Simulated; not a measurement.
A self-consistent single point of a (001) slab of N2 (cut from a parent of space group no. 205; 8 atoms in the cell) with the unnamed code.

Level of theory: revPBE, PAW files made with PBE (plane waves; the unnamed code).

```
CELL_PARAMETERS angstrom
      5.56052     0.00000     0.00000
      0.00000     5.56052     0.00000
      0.00000     0.00000    19.41860
ATOMIC_POSITIONS crystal
  N  0.06937 0.05822 0.59356
  N  0.93581 0.94443 0.55206
  N  0.44972 0.93745 0.44337
  N  0.55624 0.05510 0.41354
  N  0.55719 0.43633 0.55521
  N  0.43701 0.55366 0.59044
  N  0.93366 0.56311 0.40926
  N  0.06099 0.45171 0.44257
```

Reference input (self-consistent single point, DFT, revPBE, plane waves, PAW files made with PBE): basis.ecutwfc = 420 eV; kpoints.mp_grid.grid = 5 5 1; hamiltonian.xc = revpbe; hamiltonian.pseudopotentials = {kind: paw} (an earlier, softer set of the program's PAW files); scf.occupations.method = gaussian; scf.occupations.width = 0.1 eV. This run's input differs from it in these lines:

Unnamed-code input:
```diff
@@ -15,3 +15,3 @@
 basis:
-  ecutwfc: 420.0 eV
+  ecutwfc: 485.0 eV
 kpoints:
```

Output (repeated stretches shortened):

```
SCF iter   1: F=—  HF=-3083.010250 eV  |F-HF|=—  |Δ(HF+E_count)|=         —  Δρ=4.64e-2  dr2=6.55e0  ethr=3.10e-3  ⟨swp⟩=4.9  Hψ=1569  notcnv=0
all-band conjugate gradients solve this SCF's bands
preconditioner: auto → Resta (q_TF=auto, 1.737 Å⁻¹)
SCF iter   2: F=—  HF=-3080.890796 eV  |F-HF|=—  |Δ(HF+E_count)|=    2.12e0  Δρ=1.95e-2  dr2=8.07e-1  ethr=3.10e-3  ⟨swp⟩=3.0  Hψ=858  notcnv=0  defer=26
   [... lines left out ...]
SCF iter   7: F=—  HF=-3080.655498 eV  |F-HF|=—  |Δ(HF+E_count)|=   1.58e-5  Δρ=6.99e-5  dr2=1.80e-5  ethr=5.14e-7  ⟨swp⟩=2.5  Hψ=564  notcnv=0  defer=26
SCF iter   8: F=—  HF=-3080.655463 eV  |F-HF|=—  |Δ(HF+E_count)|=   3.49e-5  Δρ=3.29e-5  dr2=5.54e-6  ethr=4.50e-8  ⟨swp⟩=2.0  Hψ=583  notcnv=0  defer=26
SCF iter   9: F=—  HF=-3080.655463 eV  |F-HF|=—  |Δ(HF+E_count)|=   5.37e-7  Δρ=6.60e-6  dr2=1.62e-7  ethr=1.38e-8  ⟨swp⟩=2.1  Hψ=499  notcnv=0  defer=26
SCF iter  10: F=-3080.655463 eV  HF=-3080.655463 eV  |F-HF|=7.15e-8  |Δ(HF+E_count)|=   1.24e-7  Δρ=4.13e-6  dr2=9.75e-8  ethr=2.50e-10  ⟨swp⟩=11.3  Hψ=1523  notcnv=0
SCF 1 converged in 10 iterations: F = -3080.655463 eV  dr2 = 9.75e-8
Free energy (F): -3080.655463 eV
Internal energy: -3080.655463 eV  (E = F + TS)
E sigma→0 (E₀):  -3080.655463 eV
Fermi energy:    -5.442823 eV
--- Forces (eV/Å), atoms counted from 1 ---
  atom   1  N     -7.60880909    -6.47721265    -8.14829104
  atom   2  N      7.60319854     6.47228220     8.30597595
  atom   3  N     -4.62508112    -5.08649534     4.45183469
  atom   4  N      4.59744195     5.10433277    -4.60537513
  atom   5  N     -3.59539041     3.52200640     3.73682292
  atom   6  N      3.61309330    -3.50918448    -3.58908088
  atom   7  N      2.88407697    -2.51937898     2.52981090
  atom   8  N     -2.86853438     2.49363882    -2.68164547
--- Stress (GPa, compression-positive) ---
       -1.612322       0.619752      -2.177891
        0.619752      -0.872632      -2.382938
       -2.177891      -2.382938      -1.957365
  P = ⅓ Tr σ = -1.4808 GPa (-14.808 kbar)
  The stress holds the Pulay correction. Without it, at fixed plane waves, as pw.x and ABINIT print it: P = -1.4889 GPa
```

The run converged in 10 iterations. Against the reference run the free energy drops by 2.1 meV/atom, the largest force hardly changes (12.987 to 12.988 eV/Å) and the gap on the mesh stays at 6.225 eV.

The starting cell comes from a database of computed structures (which also holds hypothetical and non-ambient phases and stackings), without a prior relaxation at this level. The slab is cut from that crystal, and its faces are unrelaxed. Its atoms were displaced at random. Spin polarisation is off, which suits these closed-shell N2 molecules, as the cut leaves them whole; a gap of a slab can lie between surface states. Forces in this geometry exceed 1 eV/Å.
